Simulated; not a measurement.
Point defect V_Al in metastable zinc-blende AlN

These are PBE, PAW (plane waves to 420 eV) values and carry that method's errors. Cell: 64 sites, 2×2×2; final energies on a 2×2×2 shifted mesh. Site at the start: the Al site. Charged cells carry a point-charge image correction with potential alignment at far atoms. Dielectric constants: PBE linear response of the host. Host gap at this level: 3.31 eV. These values are not converged in cell size to better than tenths of an eV. The semilocal functional narrows the gap, so deep levels can fall outside it. Spin–orbit coupling is left out. Each state is the lowest found from its start.

Formation energies E_f are given with the Fermi level at the valence-band maximum. Chemical conditions: Al-rich (Δμ(Al) = 0.00 eV; only phases computed here count, gases as isolated molecules at 0 K); N-rich (Δμ(Al) = -2.69 eV; only phases computed here count, gases as isolated molecules at 0 K). Reference phases: Al: fcc Al.

```csv
charge,moment (μB),largest move off a lattice site (Å),image correction with alignment (eV),"E_f, Al-rich (eV)","E_f, N-rich (eV)",above the lowest spin state (eV)
+1,2.0,0.29,-0.09,8.76,6.07,0.00
+1†,not spin-polarised,0.27,-0.17,–,–,0.54
0,3.0,0.22,0.00,8.95,6.26,0.00
0,3.0,0.22,0.00,8.95,6.26,0.00
−1†,2.0,0.21,0.55,–,–,0.00
−1†,not spin-polarised,0.22,0.56,–,–,0.39
−2†,1.0,0.21,1.54,–,–,0.00
−2†,1.0,0.21,1.54,–,–,0.00
−3,not spin-polarised,0.20,3.00,14.71,12.01,0.00
```

† Not settled in this cell, so no level is given: charge −1: a level filled in part; charge −2: a level filled in part. For charge +1 only the state without spin polarisation is unsettled; the level below uses the lower state with 2 μB.

Starting moments that weren't kept: charge 0 began with 1 μB and ended with 3.0; charge −2 began with 3 μB and ended with 1.0.

Transition levels above the valence-band maximum: ε(+1/0) = 0.19 eV. With a charge missing or unsettled, these needn't be thermodynamic levels.

Flagged in the runs: a doubtful potential alignment.

All states together cost very roughly 60 core-minutes.
